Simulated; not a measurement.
The reference is BAs in the zinc blende structure (space group F-43m, No. 216; a = 4.768 Å).

The other end (x = 1) is GaAs in the zinc blende structure (space group F-43m, No. 216): 22.65 Å³/atom, gap 0.42 eV.

The values are results of PBEsol, scalar-relativistic without spin-orbit coupling, not measurements.

Base values:

| Item | Value |
|---|---|
| Band gap | 1.08 eV |
| Valence-band top at Γ | 0.00, 0.00, 0.00 eV |

Now apply this change: a fraction x = 0.25 of the B sites is given to Ga, ordered in a cell of 8 atoms (starting symmetry Amm2) and fully relaxed.

Tabulated Pauling electronegativity and covalent radius: B 2.04, 0.84 Å; Ga 1.81, 1.22 Å.

Starting cell:

```
CELL_PARAMETERS angstrom
      0.00000    -2.51057    -2.51057
     -5.02115     2.51057    -2.51057
      5.02115     2.51057    -2.51057
ATOMIC_POSITIONS crystal
  As 0.50000 0.62500 0.37500
  As 0.00000 0.62500 0.87500
  As 0.00000 0.12500 0.37500
  As 0.50000 0.12500 0.87500
  B  0.00000 0.00000 0.00000
  Ga 0.50000 0.00000 0.50000
  B  0.50000 0.50000 0.00000
  B  0.00000 0.50000 0.50000
```

### Question
How does this affect the band gap?

### Answer
The band gap shrinks by 0.87 eV, from 1.08 eV to 0.21 eV.

### Question
What does the calculation give for the valence-band top at Γ after the change?

### Answer
The valence-band top at Γ (three highest levels, from the VBM) changes from 0.00, 0.00, 0.00 eV to 0.00, -0.52, -0.53 eV.

### Question
What happens to the gap character?

### Answer
The gap character (in this cell's own zone, which can be folded) is indirect, Γ → T.

These are small ordered cells, not random alloys; other orderings at the same x differ. No phonon test of stability was made. A zero or small gap of GaB3As4 can be the functional's error rather than a property of the material. Labels are those of the standard path for the cell's own space group.
